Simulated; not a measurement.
## TiAl (1 0 1) on monoclinic HfO2 (1 0 0), 1 Mg on Hf sites of the substrate and one O taken out at each interface (film strained to the substrate, faces as cut)

A periodic stack without vacuum, TiAl (1 0 1) on monoclinic HfO2 (1 0 0), 1 Mg on Hf sites of the substrate and one O taken out at each interface (film strained to the substrate, faces as cut): substrate slab Hf10Mg2O22, film Ti8Al8, surface cells [[0, 1], [-1, 0]] and [[2, 0], [0, 1]], film strained by -5.3 and +5.2 %, faces O/O and AlTi/AlTi as cut (like faces can put a slab off its formula).

The start was prepared with a machine-learned potential, and the result is one local minimum, with the in-plane cell held and forces under 0.04 eV/Å; the film can end far from its bulk form.

Calculation: PBE (plane waves to 420 eV, PAW). Scalar-relativistic, without spin–orbit coupling; the runs are not spin-polarised; PBE gaps are too small against experiment. Its k-point mesh 5×5×1, Fermi–Dirac width 0.05 eV.

* **interface area**: 27.9 Å²
* **period**: 24.98 Å
* **gaps between the outermost planes at the two interfaces**: 0.62 and 1.18 Å
* **O–Ti contacts across the interfaces within 1.22 times the sum of covalent radii**: 7, mean 2.10 Å
* **Hf–Ti contacts across the interfaces within 1.22 times the sum of covalent radii**: 5, mean 3.33 Å
* **Al–Mg contacts across the interfaces within 1.22 times the sum of covalent radii**: 3, mean 3.09 Å
* **Al–Hf contacts across the interfaces within 1.22 times the sum of covalent radii**: 3, mean 3.29 Å

```
CELL_PARAMETERS angstrom
      5.35243     0.00007     0.02205
     -0.00016     5.21294    -0.04956
      0.55161     1.47727    24.96460
ATOMIC_POSITIONS crystal
  Hf 0.28656 0.40978 0.17548
  Mg 0.99566 0.39492 0.06818
  Hf 0.43275 0.92294 0.06709
  Hf 0.79372 0.81389 0.18320
  O  0.49603 0.70316 0.13448
  O  0.26999 0.20159 0.10884
  O  0.98820 0.58968 0.13538
  O  0.52430 0.11298 0.21343
  O  0.72286 0.81883 0.01655
  O  0.22746 0.66913 0.02928
  O  0.02369 0.10312 0.21326
  Hf 0.10451 0.35808 0.38268
  Hf 0.78834 0.29802 0.27098
  Hf 0.29032 0.88719 0.27045
  Hf 0.60248 0.77036 0.38346
  O  0.28419 0.65279 0.33990
  O  0.60986 0.00212 0.31260
  O  0.10914 0.15946 0.31245
  O  0.78355 0.49852 0.34011
  O  0.33514 0.06140 0.41709
  O  0.55484 0.59247 0.23468
  O  0.05498 0.60634 0.23608
  O  0.83704 0.05200 0.41712
  Mg 0.99118 0.30253 0.57602
  Hf 0.60782 0.25067 0.47869
  Hf 0.10041 0.84248 0.47088
  Hf 0.46532 0.73960 0.58515
  O  0.40045 0.95838 0.51661
  O  0.90436 0.06898 0.51820
  O  0.63381 0.46257 0.54362
  O  0.20231 0.00579 0.62012
  O  0.36868 0.54287 0.43899
  O  0.87087 0.55610 0.43915
  O  0.70658 0.86379 0.64390
  Ti 0.53423 0.60466 0.69910
  Ti 0.04506 0.69637 0.66891
  Al 0.26110 0.20694 0.67709
  Al 0.75423 0.15629 0.68833
  Ti 0.50987 0.26619 0.78349
  Ti 0.01025 0.32391 0.77208
  Al 0.25455 0.80894 0.77540
  Al 0.76216 0.79848 0.78117
  Ti 0.50251 0.95868 0.87634
  Ti 0.00158 0.97222 0.86703
  Al 0.24900 0.47784 0.87109
  Al 0.75207 0.46675 0.87382
  Ti 0.49196 0.60566 0.96873
  Ti 0.99320 0.67013 0.96326
  Al 0.23345 0.16399 0.95735
  Al 0.74555 0.14274 0.96914
```
